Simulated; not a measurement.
# What Ta on a Nb site, symmetric start (arrangement C) does to Nb

Consider a 12-atom supercell of Nb in the bcc (W type) structure (space group Im-3m, No. 229; a = 3.3096 Å) at its relaxed geometry.

Perturbation: one Nb atom is replaced by Ta, atoms relaxed at fixed cell.

Method: PBE, PAW, cutoff 420 eV, no spin-orbit coupling. Settings: 7×7×5 k-points, 0.05 eV Fermi–Dirac smearing.

```tsv
quantity	base	changed	shift
pressure	0.2 GPa	0.4 GPa	+0.2 GPa
energy gained by relaxation	–	0.00 eV	–
largest displacement of a host atom from its site in the perfect cell	–	0.02 Å	–
mean distance from the defect site to its nearest host atoms	2.87 Å	2.87 Å	+0.005 Å
```

Final structure:

```yaml
crystal:
  lattice:
    - [-3.30962, 3.30962, 3.30962]
    - [3.30962, -3.30962, 3.30962]
    - [4.96443, 4.96443, -1.65481]
  atoms:
    - { symbol: Ta, position: [0.00000, 0.00000, 0.00000] }
    - { symbol: Nb, position: [0.00000, 0.50000, 0.00000] }
    - { symbol: Nb, position: [0.50000, 0.00000, 0.00000] }
    - { symbol: Nb, position: [0.50000, 0.50000, 0.00000] }
    - { symbol: Nb, position: [0.33496, 0.33496, 0.33407] }
    - { symbol: Nb, position: [0.16817, 0.16817, 0.66658] }
    - { symbol: Nb, position: [0.33156, 0.83455, 0.33242] }
    - { symbol: Nb, position: [0.16545, 0.66844, 0.66758] }
    - { symbol: Nb, position: [0.83455, 0.33156, 0.33242] }
    - { symbol: Nb, position: [0.66844, 0.16545, 0.66758] }
    - { symbol: Nb, position: [0.83183, 0.83183, 0.33342] }
    - { symbol: Nb, position: [0.66504, 0.66504, 0.66593] }
```

Cost of the whole job for the changed cell (relaxation, final SCF and bands): roughly 3 core-minutes.

The cell is small, so the values are those of an ordered compound at a high defect concentration; dilute-limit values will differ. The defect started on the symmetric site and kept its symmetry, so it may sit on a saddle. The final runs are not spin-polarised. The defect cell is not spin-polarised.
